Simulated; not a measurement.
Surface energy of the (10-10) surface of hcp Y in its 1x1 cell, outermost plane spacing 1.06 Å in the ideal cut, worked from total energies, which count from the potentials' own zero.

Method: PBE (plane waves to 420 eV, PAW).

Slab: 8 atoms, 10.6 Å thick at the start; k 10x7x1, smearing 0.1 eV, dipole-corrected; all atoms relaxed; start symmetry kept, larger cells not searched; no spin, no spin-orbit, no U.

```tsv
quantity	value
slab, Y8	-30786.8447 eV
bulk cell, Y2, on the slab's in-plane mesh	-7697.3385 eV
area of one face	20.761 Å²
```

What surface energy follows, as the mean over the slab's two faces?

the slab holds N = 4 bulk cells, so E(slab) − N·E(bulk) = 2.509 eV. Divided by 2A = 41.52 Å² this is 60.4 meV/Å², and with 1 eV/Å² = 16.02 J/m², γ = 0.97 J/m².
